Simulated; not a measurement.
A structure of Pd-slab on WS2 (a run towards one local minimum of the spacing) (WS2 trigonal-prismatic (1H); layers strained to one cell) off equilibrium:

```
CELL_PARAMETERS angstrom
      5.47217     0.00000     0.00000
     -2.73608     4.73904     0.00000
      0.00000     0.00000    30.77800
ATOMIC_POSITIONS crystal
  S  0.33333 0.00000 0.29242
  S  0.66667 0.66667 0.29242
  S  0.00000 0.33333 0.29242
  W  0.33333 0.33333 0.34343
  W  0.66667 0.00000 0.34343
  W  0.00000 0.66667 0.34343
  S  0.33333 0.00000 0.39444
  S  0.66667 0.66667 0.39444
  S  0.00000 0.33333 0.39444
  Pd 0.00000 0.00000 0.48866
  Pd 0.00000 0.50000 0.48866
  Pd 0.50000 0.00000 0.48866
  Pd 0.50000 0.50000 0.48866
  Pd 0.16667 0.33333 0.56163
  Pd 0.16667 0.83333 0.56163
  Pd 0.66667 0.33333 0.56163
  Pd 0.66667 0.83333 0.56163
  Pd 0.33333 0.16667 0.63460
  Pd 0.33333 0.66667 0.63460
  Pd 0.83333 0.16667 0.63460
  Pd 0.83333 0.66667 0.63460
  Pd 0.00000 0.00000 0.70757
  Pd 0.00000 0.50000 0.70757
  Pd 0.50000 0.00000 0.70757
  Pd 0.50000 0.50000 0.70757
```

Method: PBE+D3(BJ) (plane waves to 420 eV, PAW). Scalar-relativistic, without spin–orbit coupling. Its k-point mesh 9×9×1, Fermi–Dirac width 0.05 eV. A dipole correction is on.

Question: What forces act on the atoms (eV/Å, in the order given)?

Answer: 
```json
[
 {"atom": "S1", "Fx": "0.003", "Fy": "0.000", "Fz": "-0.134"},
 {"atom": "S2", "Fx": "-0.002", "Fy": "-0.002", "Fz": "-0.134"},
 {"atom": "S3", "Fx": "-0.001", "Fy": "0.003", "Fz": "-0.134"},
 {"atom": "W4", "Fx": "0.003", "Fy": "0.008", "Fz": "0.081"},
 {"atom": "W5", "Fx": "-0.009", "Fy": "-0.002", "Fz": "0.081"},
 {"atom": "W6", "Fx": "0.006", "Fy": "-0.007", "Fz": "0.081"},
 {"atom": "S7", "Fx": "0.063", "Fy": "-0.002", "Fz": "0.478"},
 {"atom": "S8", "Fx": "-0.033", "Fy": "-0.053", "Fz": "0.478"},
 {"atom": "S9", "Fx": "-0.030", "Fy": "0.055", "Fz": "0.478"},
 {"atom": "Pd10", "Fx": "0.000", "Fy": "0.000", "Fz": "-0.409"},
 {"atom": "Pd11", "Fx": "0.055", "Fy": "-0.083", "Fz": "-0.552"},
 {"atom": "Pd12", "Fx": "-0.099", "Fy": "-0.006", "Fz": "-0.552"},
 {"atom": "Pd13", "Fx": "0.045", "Fy": "0.089", "Fz": "-0.552"},
 {"atom": "Pd14", "Fx": "0.024", "Fy": "0.005", "Fz": "0.146"},
 {"atom": "Pd15", "Fx": "-0.008", "Fy": "-0.023", "Fz": "0.146"},
 {"atom": "Pd16", "Fx": "0.000", "Fy": "0.000", "Fz": "0.171"},
 {"atom": "Pd17", "Fx": "-0.016", "Fy": "0.019", "Fz": "0.146"},
 {"atom": "Pd18", "Fx": "0.003", "Fy": "0.000", "Fz": "-0.183"},
 {"atom": "Pd19", "Fx": "0.000", "Fy": "0.000", "Fz": "-0.183"},
 {"atom": "Pd20", "Fx": "-0.002", "Fy": "0.003", "Fz": "-0.183"},
 {"atom": "Pd21", "Fx": "-0.001", "Fy": "-0.003", "Fz": "-0.183"},
 {"atom": "Pd22", "Fx": "0.000", "Fy": "0.000", "Fz": "0.225"},
 {"atom": "Pd23", "Fx": "0.001", "Fy": "0.001", "Fz": "0.229"},
 {"atom": "Pd24", "Fx": "0.000", "Fy": "-0.001", "Fz": "0.229"},
 {"atom": "Pd25", "Fx": "-0.001", "Fy": "0.001", "Fz": "0.229"}
]
```
